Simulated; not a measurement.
Start of a relaxation of (LaScO3)1/(KTaO3)9 cubic perovskite (001) superlattice on LaScO3 (LaScO3 held in this type, which need not be the stable form; untilted, as the cell's symmetry holds it, where a distortion can lie lower):

```yaml
crystal:
  lattice:
    - [4.07074, 0.00000, 0.00000]
    - [0.00000, 4.07074, 0.00000]
    - [0.00000, 0.00000, 39.94414]
  atoms:
    - { symbol: La, position: [0.00000, 0.00000, 0.00000] }
    - { symbol: O, position: [0.50000, 0.50000, 0.00000] }
    - { symbol: Sc, position: [0.50000, 0.50000, 0.05096] }
    - { symbol: O, position: [0.50000, 0.00000, 0.05096] }
    - { symbol: O, position: [0.00000, 0.50000, 0.05096] }
    - { symbol: K, position: [0.00000, 0.00000, 0.10138] }
    - { symbol: O, position: [0.50000, 0.50000, 0.10138] }
    - { symbol: Ta, position: [0.50000, 0.50000, 0.15127] }
    - { symbol: O, position: [0.50000, 0.00000, 0.15127] }
    - { symbol: O, position: [0.00000, 0.50000, 0.15127] }
    - { symbol: K, position: [0.00000, 0.00000, 0.20117] }
    - { symbol: O, position: [0.50000, 0.50000, 0.20117] }
    - { symbol: Ta, position: [0.50000, 0.50000, 0.25106] }
    - { symbol: O, position: [0.50000, 0.00000, 0.25106] }
    - { symbol: O, position: [0.00000, 0.50000, 0.25106] }
    - { symbol: K, position: [0.00000, 0.00000, 0.30096] }
    - { symbol: O, position: [0.50000, 0.50000, 0.30096] }
    - { symbol: Ta, position: [0.50000, 0.50000, 0.35085] }
    - { symbol: O, position: [0.50000, 0.00000, 0.35085] }
    - { symbol: O, position: [0.00000, 0.50000, 0.35085] }
    - { symbol: K, position: [0.00000, 0.00000, 0.40074] }
    - { symbol: O, position: [0.50000, 0.50000, 0.40074] }
    - { symbol: Ta, position: [0.50000, 0.50000, 0.45064] }
    - { symbol: O, position: [0.50000, 0.00000, 0.45064] }
    - { symbol: O, position: [0.00000, 0.50000, 0.45064] }
    - { symbol: K, position: [0.00000, 0.00000, 0.50053] }
    - { symbol: O, position: [0.50000, 0.50000, 0.50053] }
    - { symbol: Ta, position: [0.50000, 0.50000, 0.55042] }
    - { symbol: O, position: [0.50000, 0.00000, 0.55042] }
    - { symbol: O, position: [0.00000, 0.50000, 0.55042] }
    - { symbol: K, position: [0.00000, 0.00000, 0.60032] }
    - { symbol: O, position: [0.50000, 0.50000, 0.60032] }
    - { symbol: Ta, position: [0.50000, 0.50000, 0.65021] }
    - { symbol: O, position: [0.50000, 0.00000, 0.65021] }
    - { symbol: O, position: [0.00000, 0.50000, 0.65021] }
    - { symbol: K, position: [0.00000, 0.00000, 0.70011] }
    - { symbol: O, position: [0.50000, 0.50000, 0.70011] }
    - { symbol: Ta, position: [0.50000, 0.50000, 0.75000] }
    - { symbol: O, position: [0.50000, 0.00000, 0.75000] }
    - { symbol: O, position: [0.00000, 0.50000, 0.75000] }
    - { symbol: K, position: [0.00000, 0.00000, 0.79989] }
    - { symbol: O, position: [0.50000, 0.50000, 0.79989] }
    - { symbol: Ta, position: [0.50000, 0.50000, 0.84979] }
    - { symbol: O, position: [0.50000, 0.00000, 0.84979] }
    - { symbol: O, position: [0.00000, 0.50000, 0.84979] }
    - { symbol: K, position: [0.00000, 0.00000, 0.89968] }
    - { symbol: O, position: [0.50000, 0.50000, 0.89968] }
    - { symbol: Ta, position: [0.50000, 0.50000, 0.94958] }
    - { symbol: O, position: [0.50000, 0.00000, 0.94958] }
    - { symbol: O, position: [0.00000, 0.50000, 0.94958] }
```

Level of theory: PBE (plane waves to 420 eV, PAW). No spin–orbit coupling; the runs are not spin-polarised. Its k-point mesh 9×9×1, Fermi–Dirac width 0.05 eV.

Held fixed: cell quantities a, b, angles; free forces relaxed under 0.02 eV/Å.

### Question
What does it relax into, and how much energy is released?

### Answer
The energy falls by 2.939 eV, and the end has space group P4mm, which the start had and the run cannot lower.

```yaml
crystal:
  lattice:
    - [4.07074, 0.00000, 0.00000]
    - [0.00000, 4.07074, 0.00000]
    - [0.00000, 0.00000, 40.41579]
  atoms:
    - { symbol: La, position: [0.00000, 0.00000, 0.00643] }
    - { symbol: O, position: [0.50000, 0.50000, 0.99614] }
    - { symbol: Sc, position: [0.50000, 0.50000, 0.05254] }
    - { symbol: O, position: [0.50000, 0.00000, 0.04200] }
    - { symbol: O, position: [0.00000, 0.50000, 0.04200] }
    - { symbol: K, position: [0.00000, 0.00000, 0.10296] }
    - { symbol: O, position: [0.50000, 0.50000, 0.10374] }
    - { symbol: Ta, position: [0.50000, 0.50000, 0.15165] }
    - { symbol: O, position: [0.50000, 0.00000, 0.15300] }
    - { symbol: O, position: [0.00000, 0.50000, 0.15300] }
    - { symbol: K, position: [0.00000, 0.00000, 0.20225] }
    - { symbol: O, position: [0.50000, 0.50000, 0.20315] }
    - { symbol: Ta, position: [0.50000, 0.50000, 0.25130] }
    - { symbol: O, position: [0.50000, 0.00000, 0.25268] }
    - { symbol: O, position: [0.00000, 0.50000, 0.25268] }
    - { symbol: K, position: [0.00000, 0.00000, 0.30159] }
    - { symbol: O, position: [0.50000, 0.50000, 0.30259] }
    - { symbol: Ta, position: [0.50000, 0.50000, 0.35075] }
    - { symbol: O, position: [0.50000, 0.00000, 0.35212] }
    - { symbol: O, position: [0.00000, 0.50000, 0.35212] }
    - { symbol: K, position: [0.00000, 0.00000, 0.40101] }
    - { symbol: O, position: [0.50000, 0.50000, 0.40202] }
    - { symbol: Ta, position: [0.50000, 0.50000, 0.45019] }
    - { symbol: O, position: [0.50000, 0.00000, 0.45156] }
    - { symbol: O, position: [0.00000, 0.50000, 0.45156] }
    - { symbol: K, position: [0.00000, 0.00000, 0.50045] }
    - { symbol: O, position: [0.50000, 0.50000, 0.50146] }
    - { symbol: Ta, position: [0.50000, 0.50000, 0.54962] }
    - { symbol: O, position: [0.50000, 0.00000, 0.55100] }
    - { symbol: O, position: [0.00000, 0.50000, 0.55100] }
    - { symbol: K, position: [0.00000, 0.00000, 0.59988] }
    - { symbol: O, position: [0.50000, 0.50000, 0.60089] }
    - { symbol: Ta, position: [0.50000, 0.50000, 0.64906] }
    - { symbol: O, position: [0.50000, 0.00000, 0.65043] }
    - { symbol: O, position: [0.00000, 0.50000, 0.65043] }
    - { symbol: K, position: [0.00000, 0.00000, 0.69931] }
    - { symbol: O, position: [0.50000, 0.50000, 0.70033] }
    - { symbol: Ta, position: [0.50000, 0.50000, 0.74850] }
    - { symbol: O, position: [0.50000, 0.00000, 0.74987] }
    - { symbol: O, position: [0.00000, 0.50000, 0.74987] }
    - { symbol: K, position: [0.00000, 0.00000, 0.79866] }
    - { symbol: O, position: [0.50000, 0.50000, 0.79976] }
    - { symbol: Ta, position: [0.50000, 0.50000, 0.84801] }
    - { symbol: O, position: [0.50000, 0.00000, 0.84934] }
    - { symbol: O, position: [0.00000, 0.50000, 0.84934] }
    - { symbol: K, position: [0.00000, 0.00000, 0.89759] }
    - { symbol: O, position: [0.50000, 0.50000, 0.89917] }
    - { symbol: Ta, position: [0.50000, 0.50000, 0.94821] }
    - { symbol: O, position: [0.50000, 0.00000, 0.95033] }
    - { symbol: O, position: [0.00000, 0.50000, 0.95033] }
```
